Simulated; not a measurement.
Starting structure for O on the 1x1 (111) surface of fcc Al, one in a 2x2 cell, started at the site 'bridge Al-Al (span 2.9 Å)'.

```xyz
17
Lattice="5.7162 0.0000 0.0000 -2.8581 4.9504 0.0000 0.0000 0.0000 26.5000" Properties=species:S:1:pos:R:3 pbc="T T T"
Al     0.0000     1.6501     9.7631
Al    -1.4290     4.1253     9.7631
Al     2.8581     1.6501     9.7631
Al     1.4290     4.1253     9.7631
Al     1.4290     0.8251    12.1036
Al     0.0000     3.3002    12.1036
Al     4.2871     0.8251    12.1036
Al     2.8581     3.3002    12.1036
Al     0.0000     0.0000    14.3964
Al    -1.4290     2.4752    14.3964
Al     2.8581     0.0000    14.3964
Al     1.4290     2.4752    14.3964
Al     0.0000     1.6501    16.7369
Al    -1.4290     4.1253    16.7369
Al     2.8581     1.6501    16.7369
Al     1.4290     4.1253    16.7369
O      0.7145     0.4125    18.0169
```

Computed with PBE (plane waves to 420 eV, PAW).

Model: 17-atom slab, 7.0 Å thick at the start under the adsorbate (thin: gaps and levels are the slab's own), 6x6x1 mesh, Fermi-Dirac 0.1 eV, dipole correction, 8 atoms held, the rest relaxed; start symmetry kept, larger cells not searched; spin-polarised, no spin-orbit, no U, no dispersion correction. Held atoms (counted from 1): 1, 2, 3, 4, 5, 6, 7, 8.

**Question.** Which atoms move most when this structure relaxes, how far, and what energy is gained?

**Answer.** the energy falls by 1.15 eV. At the end it is bonded to 3 Al. In PBE it is, or lies within 0.03 eV of, the lowest of the starts that converged. Moves over a fifth of the largest (Å, atoms counted from 1):

```tsv
atom	Δx	Δy	Δz
O17	0.71	0.41	-0.47
```

Path of the relaxation:

```tsv
step	E − E_final (eV)	largest force component (eV/Å)
1	1.155	2.410
2	0.882	1.731
3	0.621	0.699
4	0.395	0.916
6	0.104	1.472
7	0.001	0.061
8	0.001	0.062
9	0.000	0.012
```
